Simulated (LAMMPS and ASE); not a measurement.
Interatomic potentials scored against PBE on 6 thermal frames of Pt (fcc), 32 atoms, from CHGNet MD at 300 K and 0 GPa (started from the crystal; by its diffusion the run was solid).

Reference: DFT, PBE, plane waves, the unnamed code's default PAW set, run with the unnamed code at one k-point, whose own sampling error enters the misses (most for metals); rms force 0.55 eV/Å, static pressure -1.0 GPa, which carries the basis error of a finite cutoff. Potentials ran in LAMMPS and ASE. The frames were drawn by MD with CHGNet 0.3.0, so they lie where that potential goes, which can favour it. The MPtrj networks were trained on PBE and PBE+U, and their training set holds relaxations of crystals, many of these compositions among them. Potentials trained on another functional, or fitted to measurement, also carry the gap between that and the reference.

- EAM-type universal-3 set of Foiles, Baskes and Daw: classical MD, LAMMPS pair style eam, the elements' _u3.eam files (universal-3 set of Foiles, Baskes and Daw)
- SevenNet-0: SevenNet-0, trained on MPtrj
- CHGNet r2SCAN: CHGNet transfer-learned on r2SCAN data
- SevenNet-l3i5: SevenNet-l3i5, trained on MPtrj
- CHGNet 0.3.0: CHGNet 0.3.0, trained on MPtrj (PBE and PBE+U)
- MEAM library.meam-Pt: classical MD, LAMMPS pair style meam, file library.meam (library.meam-Pt)
- fitted Lennard-Jones: Lennard-Jones 12-6 pair potential, with sigma and epsilon fitted to these very forces
- EMT: effective-medium theory as shipped with ASE

```
potential                                           force RMSE (eV/Å)  RMSE over rms force  force correlation  relative energy RMSE (meV/atom)  static pressure miss (GPa)
--------------------------------------------------  -----------------  -------------------  -----------------  -------------------------------  --------------------------
EAM-type universal-3 set of Foiles, Baskes and Daw               0.26                 0.48                [?]                              3.5                       -11.5
SevenNet-0                                                       0.26                 0.47                [?]                              3.2                        +0.1
CHGNet r2SCAN                                                    0.41                 0.74               0.87                              3.6                         [?]
SevenNet-l3i5                                                    0.18                 0.33               0.94                              5.2                        +1.2
CHGNet 0.3.0                                                     0.22                 0.40               0.96                              2.8                        +0.4
MEAM library.meam-Pt                                             0.51                 0.93               0.85                               10                       -11.8
fitted Lennard-Jones                                             0.18                 0.33               0.94                              4.8                       +12.5
EMT                                                              0.26                 0.47               0.94                              3.5                         [?]
```

Q: What belongs in the gaps?

A: 
- CHGNet r2SCAN, static pressure miss (GPa): -5.3
- EAM-type universal-3 set of Foiles, Baskes and Daw, force correlation: 0.94
- EMT, static pressure miss (GPa): -8.7
- SevenNet-0, force correlation: 0.92
